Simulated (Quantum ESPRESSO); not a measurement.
Output of a Quantum ESPRESSO run (abridged):

```
     G-vector sticks info
     --------------------
     sticks:   dense  smooth     PW     G-vecs:    dense   smooth      PW
     Sum        4753    4753   1273               217287   217287   29939

     bravais-lattice index     =            2
     lattice parameter (alat)  =      20.1631  a.u.
     unit-cell volume          =    2049.3226 (a.u.)^3
     number of atoms/cell      =           22
     number of atomic types    =            3
     number of electrons       =       200.00
     number of Kohn-Sham states=          120
     kinetic-energy cutoff     =      85.0000  Ry
     charge density cutoff     =     340.0000  Ry
     scf convergence threshold =      1.0E-10
     mixing beta               =       0.7000
     number of iterations used =            8  plain     mixing
     Exchange-correlation= SLA  PW   NOGX NOGC
                           (   1   4   0   0   0   0   0)

     crystal axes: (cart. coord. in units of alat)
               a(1) = (  -0.500000   0.000000   0.500000 )
               a(2) = (   0.000000   0.500000   0.500000 )
               a(3) = (  -0.500000   0.500000   0.000000 )

     reciprocal axes: (cart. coord. in units 2 pi/alat)
               b(1) = ( -1.000000 -1.000000  1.000000 )
               b(2) = (  1.000000  1.000000  1.000000 )
               b(3) = ( -1.000000  1.000000 -1.000000 )

     ./Sn.upf
     Pseudo is Norm-conserving + core correction, Zval = 14.0
     Using radial grid of 1608 points,  6 beta functions with:

     ./Bi.upf
     Pseudo is Norm-conserving + core correction, Zval = 15.0
     Using radial grid of 1456 points,  8 beta functions with:

     ./O.upf
     Pseudo is Norm-conserving + core correction, Zval =  6.0
     Using radial grid of  926 points,  5 beta functions with:

     atomic species   valence    mass     pseudopotential
     Sn               14.00   118.71000     Sn( 1.00)
     Bi               15.00   208.98040     Bi( 1.00)
   [... lines left out ...]
        15        O      tau(  15) = (  0.4564800  0.4564800  0.0435200  )
        16        O      tau(  16) = (  0.7935200  0.2064800  0.7935200  )
        17        O      tau(  17) = (  0.0435200  0.0435200  0.4564800  )
        18        O      tau(  18) = (  0.2064800  0.7935200  0.2064800  )
        19        O      tau(  19) = (  0.0435200  0.4564800  0.4564800  )
        20        O      tau(  20) = (  0.7935200  0.7935200  0.2064800  )
        21        O      tau(  21) = (  0.4564800  0.0435200  0.0435200  )
        22        O      tau(  22) = (  0.2064800  0.2064800  0.7935200  )

     number of k points=     4  Fermi-Dirac smearing, width (Ry)=  0.0007
                       cart. coord. in units 2pi/alat
        k(    1) = (   0.0000000   0.0000000   0.0000000), wk =   0.0740741
        k(    2) = (  -0.3333333   0.3333333  -0.3333333), wk =   0.5925926
        k(    3) = (   0.0000000   0.6666667   0.0000000), wk =   0.4444444
        k(    4) = (   0.6666667  -0.0000000   0.6666667), wk =   0.8888889

     Dense  grid:   217287 G-vectors     FFT dimensions: (  96,  96,  96)

     Initial potential from superposition of free atoms

     starting charge     199.9923, renormalised to     200.0000
     Self-consistent Calculation

     iteration #  1     ecut=    85.00 Ry     beta= 0.70
     Davidson diagonalization with overlap

---- Real-time Memory Report at c_bands before calling an iterative solver
           601 MiB given to the printing process from OS
           537 MiB allocation reported by mallinfo(arena+hblkhd)
------------------
     ethr =  1.00E-02,  avg # of iterations =  2.0

     total energy              =   -1741.13911534 Ry
     estimated scf accuracy    <       6.55721051 Ry

     iteration #  2     ecut=    85.00 Ry     beta= 0.70
     Davidson diagonalization with overlap

---- Real-time Memory Report at c_bands before calling an iterative solver
           760 MiB given to the printing process from OS
           602 MiB allocation reported by mallinfo(arena+hblkhd)
------------------
     ethr =  3.28E-03,  avg # of iterations =  3.0

     total energy              =   -1742.40875255 Ry
     estimated scf accuracy    <      10.73299607 Ry

     iteration #  3     ecut=    85.00 Ry     beta= 0.70
   [... lines left out ...]
------------------
     ethr =  3.28E-03,  avg # of iterations =  2.0

     total energy              =   -1744.42006706 Ry
     estimated scf accuracy    <       0.08177092 Ry

   [... 7 blocks of this kind left out ...]

     iteration # 11     ecut=    85.00 Ry     beta= 0.70
     Davidson diagonalization with overlap

---- Real-time Memory Report at c_bands before calling an iterative solver
           859 MiB given to the printing process from OS
           655 MiB allocation reported by mallinfo(arena+hblkhd)
------------------
     ethr =  1.74E-12,  avg # of iterations =  5.0

     total energy              =   -1744.44625925 Ry
     estimated scf accuracy    <          2.9E-09 Ry

     iteration # 12     ecut=    85.00 Ry     beta= 0.70
     Davidson diagonalization with overlap

---- Real-time Memory Report at c_bands before calling an iterative solver
           859 MiB given to the printing process from OS
           655 MiB allocation reported by mallinfo(arena+hblkhd)
------------------
     ethr =  1.43E-12,  avg # of iterations =  2.0
     End of self-consistent calculation

          k = 0.0000 0.0000 0.0000 ( 27221 PWs)   bands (ev):

   -12.4453 -12.1632 -12.1632 -12.1386 -12.1386 -12.1386 -12.1235 -12.1235
   -12.1235 -12.0931 -12.0931 -12.0931 -12.0865 -12.0865 -12.0574 -12.0574
   -12.0574 -12.0263 -12.0263 -12.0263 -10.9568 -10.9568 -10.8366 -10.8366
   -10.8366 -10.3526 -10.3526 -10.3526 -10.2890 -10.2181 -10.2181 -10.2181
   -10.1852 -10.1852 -10.1852 -10.1550 -10.1550 -10.1527 -10.1527 -10.1527
    -8.6957  -7.4124  -7.2457  -7.2457  -7.0770  -7.0770  -7.0770  -6.9170
    -6.6309  -6.4774  -6.4774  -6.4774  -5.2138  -5.2138  -0.1909  -0.1909
    -0.1909   1.0766   3.0016   3.0016   3.0016   4.5119   4.5119   4.5119
     4.6220   4.6220   4.6220   5.2995   5.9898   5.9898   5.9898   6.2117
     6.7069   6.7069   7.1106   7.1106   7.1106   7.2809   7.2809   7.2809
     7.4851   7.4851   7.4851   8.0933   8.0933   8.0988   8.0988   8.0988
     8.1254   8.1254   8.1254   8.1262   8.1262   8.1262   9.0342   9.0342
     9.0342   9.1321   9.1321   9.1321  12.1078  12.7015  13.4762  13.4762
    13.4762  13.6107  13.6107  15.1443  15.1443  15.1443  15.3200  15.3200
    15.3200  16.2382  16.3117  16.3117  16.3117  18.1930  18.1930  18.2422

     occupation numbers
     1.0000   1.0000   1.0000   1.0000   1.0000   1.0000   1.0000   1.0000
     1.0000   1.0000   1.0000   1.0000   1.0000   1.0000   1.0000   1.0000
     1.0000   1.0000   1.0000   1.0000   1.0000   1.0000   1.0000   1.0000
     1.0000   1.0000   1.0000   1.0000   1.0000   1.0000   1.0000   1.0000
     1.0000   1.0000   1.0000   1.0000   1.0000   1.0000   1.0000   1.0000
     1.0000   1.0000   1.0000   1.0000   1.0000   1.0000   1.0000   1.0000
     1.0000   1.0000   1.0000   1.0000   1.0000   1.0000   1.0000   1.0000
     1.0000   1.0000   1.0000   1.0000   1.0000   1.0000   1.0000   1.0000
     1.0000   1.0000   1.0000   1.0000   1.0000   1.0000   1.0000   1.0000
     1.0000   1.0000   1.0000   1.0000   1.0000   1.0000   1.0000   1.0000
     1.0000   1.0000   1.0000   1.0000   1.0000   1.0000   1.0000   1.0000
     1.0000   1.0000   1.0000   1.0000   1.0000   1.0000   1.0000   1.0000
   [... lines left out ...]
     the Fermi energy is    10.6203 ev
!    total energy              =   -1744.44625925 Ry
   [... lines left out ...]
     atom   10 type  3   force =     0.00000000    0.00000000   -0.00000000
     atom   11 type  3   force =    -0.00210350    0.00000000   -0.00000000
     atom   12 type  3   force =    -0.00000000   -0.00210350   -0.00000000
     atom   13 type  3   force =     0.00210350   -0.00000000    0.00000000
     atom   14 type  3   force =    -0.00000000    0.00210350   -0.00000000
     atom   15 type  3   force =     0.00000000    0.00000000    0.00210350
     atom   16 type  3   force =     0.00210350    0.00000000    0.00000000
     atom   17 type  3   force =     0.00000000    0.00000000   -0.00210350
     atom   18 type  3   force =    -0.00210350    0.00000000   -0.00000000
     atom   19 type  3   force =     0.00000000    0.00210350    0.00000000
     atom   20 type  3   force =     0.00000000    0.00000000   -0.00210350
     atom   21 type  3   force =     0.00000000   -0.00210350    0.00000000
     atom   22 type  3   force =     0.00000000    0.00000000    0.00210350

     Total force =     0.007287     Total SCF correction =     0.000007

          total   stress  (Ry/bohr**3)                   (kbar)     P=      -63.55
  -0.00043204  -0.00000000  -0.00000000          -63.55       -0.00       -0.00
  -0.00000000  -0.00043204   0.00000000           -0.00      -63.55        0.00
  -0.00000000   0.00000000  -0.00043204           -0.00        0.00      -63.55

   JOB DONE.
```

Task: What input produced this log?

Result: Other spellings and defaults could give the same log, and not every line can be read from it. The input that was run (DFT, LDA (PW92), plane waves, PseudoDojo standard norm-conserving (LDA) pseudopotentials):

```fortran
&control
  calculation = 'scf'
  prefix = 'pwscf'
  outdir = './work'
  pseudo_dir = './'
  verbosity = 'high'
  tprnfor = .true.
  tstress = .true.
/
&system
  ibrav = 2
  A = 10.6698400000
  nat = 22
  ntyp = 3
  ecutwfc = 85
  occupations = 'smearing'
  smearing = 'fd'
  degauss = 0.000734986
/
&electrons
  conv_thr = 1.0d-10
  mixing_beta = 0.7
/
ATOMIC_SPECIES
Sn   118.7100  Sn.upf
Bi   208.9804  Bi.upf
O     15.9990  O.upf
ATOMIC_POSITIONS angstrom
Sn   -4.0011900000    4.0011900000    1.3337300000
Sn   -1.3337300000    4.0011900000    4.0011900000
Sn   -1.3337300000    1.3337300000    1.3337300000
Sn   -4.0011900000    1.3337300000    4.0011900000
Bi   -4.0011900000    4.0011900000    6.6686500000
Bi   -6.6686500000    4.0011900000    4.0011900000
Bi   -6.6686500000    6.6686500000    6.6686500000
Bi   -4.0011900000    6.6686500000    4.0011900000
O    -5.3349200000    5.3349200000    5.3349200000
O    -8.0023800000    8.0023800000    8.0023800000
O    -4.8705685632    2.6674600000    2.6674600000
O    -5.3349200000    8.4667314368    5.3349200000
O    -0.4643514368    2.6674600000    2.6674600000
O    -5.3349200000    2.2031085632    5.3349200000
O    -2.6674600000    2.6674600000    4.8705685632
O    -8.4667314368    5.3349200000    5.3349200000
O    -2.6674600000    2.6674600000    0.4643514368
O    -2.2031085632    5.3349200000    5.3349200000
O    -2.6674600000    4.8705685632    2.6674600000
O    -5.3349200000    5.3349200000    8.4667314368
O    -2.6674600000    0.4643514368    2.6674600000
O    -5.3349200000    5.3349200000    2.2031085632
K_POINTS automatic
3 3 3  0 0 0
```

The starting cell comes from a database of computed structures (which also holds hypothetical and non-ambient phases and stackings), without a prior relaxation at this level. Its lattice was rescaled by a random factor within 2.5 % of one. With a pressure of about -6 GPa the cell is away from its equilibrium volume at this level.
